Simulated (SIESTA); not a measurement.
**How far to go with the k-point mesh: PbTiO₃ (P4mm, 5 atoms in the cell)**

```
PbTiO3
1.0
    3.88830     0.00000     0.00000
    0.00000     3.88830     0.00000
    0.00000     0.00000     4.13755
Ti Pb O
1 1 3
Direct
  0.50000   0.50000   0.55008
  0.00000   0.00000   0.00000
  0.50000   0.50000   0.11200
  0.00000   0.50000   0.61200
  0.50000   0.00000   0.61200
```

Method of the run: GGA PBE, numerical atomic orbitals DZP, PseudoDojo PBE standard norm-conserving potentials (rewritten from UPF to PSML) (SIESTA).

Base settings: XC.functional = GGA; XC.authors = PBE; potentials = PseudoDojo PBE standard; PAO.BasisSize = DZP; PAO.EnergyShift = 0.01 Ry; MeshCutoff = 350 Ry; kgrid.MonkhorstPack = 3 3 3; OccupationFunction = FD; ElectronicTemperature = 0.02 eV; MaxSCFIterations = 150.

The second cell is the first with its lattice scaled by 0.98.

Only quantities that move along the ladder and can be compared are tabulated.

Core times come from one kind of shared machine, to one figure; runs under 30 s give none.

The starting cell has typed, rounded lattice constants, without a prior relaxation at this level. Its lattice was rescaled by up to half a per cent. One atom was moved a little off its site on purpose. Spin-orbit coupling is off. Values carry the incompleteness of an atom-centred basis. In the base run, with a pressure of about 5 GPa the cell is away from its equilibrium volume at this level. In the base run, forces exceed 1 eV/Å.

| kgrid.MonkhorstPack | free energy less the last step's (meV/atom) | energy of the compressed cell less the first (meV/atom) | pressure (GPa) | largest difference of a force vector from the last step's (eV/Å) | gap on the mesh (eV) | core time / last (rough) |
|---|---|---|---|---|---|---|
| 2 2 2 | 83.16 | 57.96 | 6.37 | 1.738 | 1.294 | 0.2 |
| 3 3 3 | 2.28 | 49.67 | 4.69 | 0.210 | 2.132 | 0.09 |
| 4 4 4 | 0.80 | 50.24 | 4.80 | 0.016 | 1.427 | 0.1 |
| 5 5 4 | 0.50 | 50.20 | 4.79 | 0.008 | 1.748 | 0.2 |
| 6 6 5 | 0.11 | 50.12 | 4.78 | 0.002 | 1.430 | 0.2 |
| 7 7 6 | 0.02 | 50.11 | 4.77 | 0.001 | 1.606 | 0.2 |
| 8 8 8 | 0.01 | 50.10 | 4.78 | 0.000 | 1.431 | 0.3 |
| 10 10 9 | 0.00 | 50.11 | 4.78 | 0.000 | 1.431 | 0.4 |
| 12 12 12 | 0.00 | 50.11 | 4.78 | 0.000 | 1.431 | 0.6 |
| 15 15 14 | 0.00 | 50.11 | 4.78 | 0.000 | 1.472 | 0.6 |
| 17 17 16 | 0.00 | 50.11 | 4.78 | 0.000 | 1.463 | 1 |

Coarsest kgrid.MonkhorstPack that holds the forces within 0.005 eV/Å of the last step, with all finer ones: 6 6 5, at about 0.2 of the last step's time; the step before is off by 0.008 eV/Å.

Coarsest kgrid.MonkhorstPack that holds the pressure within 0.5 GPa of the last step, with all finer ones: 3 3 3, at about 0.09 of the last step's time; the step before is off by 1.6 GPa.

The energy difference between the two cells stays within 1 meV/atom of the last step's from 3 3 3 on, the total only from 4 4 4 on: much of the error is common to both cells and cancels.

The gap on the mesh jumps up and down from mesh to mesh; it is no smooth measure of convergence.
